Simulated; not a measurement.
**CdS (model structure, started from the h-BN type, P6₃/mmc, No. 194, 4 atoms in the cell)**

Calculation: PBE0 (plane waves, PAW).

Numerical settings: plane-wave cutoff 460 eV, 6×6×4 k mesh (along the axes of the cell as run), Fermi–Dirac smearing 0.01 eV, scalar-relativistic PAW data made under PBE.

Cell (relaxed with PBE-D3(BJ)):

```
CELL_PARAMETERS angstrom
      4.38783     0.00000     0.00000
     -2.19392     3.79997     0.00000
      0.00000     0.00000     5.72767
ATOMIC_POSITIONS crystal
  Cd 0.33333 0.66667 0.25000
  Cd 0.66667 0.33333 0.75000
  S  0.33333 0.66667 0.75000
  S  0.66667 0.33333 0.25000
```

- band gap = 2.78 eV (on the SCF k mesh)
- smallest direct gap on the k points sampled = 3.05 eV

Note: the relaxation could raise the start's symmetry but not lower it, so the cell can be a saddle point; cell and atoms aren't relaxed at this level (pressure 0.9 GPa).

Spin–orbit coupling is not included.

Computed values are for the static lattice.

It cost roughly 3 core-minutes of CPU time.

A model structure was made by putting elements into a prototype or built by hand; it is no filed structure, need not be a known phase, and can be a saddle point held by its symmetry.
